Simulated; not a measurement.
The decay constant κ of evanescent states in the gap governs leakage through a thin film.

Data:

```yaml
crystal:
  lattice:
    - [3.93313, 0.00000, 0.00000]
    - [0.00000, 3.93313, 0.00000]
    - [1.96656, 1.96656, 2.78114]
  atoms:
    - { symbol: Al, position: [0.00000, 0.00000, 0.00000] }
    - { symbol: As, position: [0.25000, 0.75000, 0.50000] }
```

Space group of this cell: F-43m, zinc blende. The cell is strained (all lengths scaled by 0.98); by r2SCAN its mean pressure is 5.3 GPa.

Transport runs along the normal of the first two printed cell vectors, the (001) plane of the conventional cell.

The gap is the functional's own. No spin-orbit coupling. Mid-gap values are interpolated on the energy grid.

**Question.** Predict the band gap and the smallest decay constant κ at mid-gap from r2SCAN.

**Answer.** Gap 1.72 eV on a 12×12×12 mesh; κ = 0.158 1/Å, at the zone centre.
